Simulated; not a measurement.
The parent structure is KBr in the rock salt structure (space group Fm-3m, No. 225).

```yaml
crystal:
  lattice:
    - [0.00000, 3.35273, 3.35273]
    - [3.35273, 0.00000, 3.35273]
    - [3.35273, 3.35273, 0.00000]
  atoms:
    - { symbol: K, position: [0.00000, 0.00000, 0.00000] }
    - { symbol: Br, position: [0.50000, 0.50000, 0.50000] }
```

Cartesian axes are those of the cell as printed.

Method: PBE (PAW; 420 eV plane waves; scalar-relativistic without spin-orbit coupling).

Modification: tensile biaxial strain of 1.25 % in the plane normal to [111], as in epitaxy on a mismatched substrate; the out-of-plane cell vector and the atoms relax.

What happens to the in-plane stress, energy relative to the base and ratio −ε⊥/ε∥?

The mean in-plane stress (compression positive) amounts to -0.2 GPa; the energy rises by 0.7 meV/atom; the ratio −ε⊥/ε∥ amounts to 0.99.

Stability against distortions was not tested.
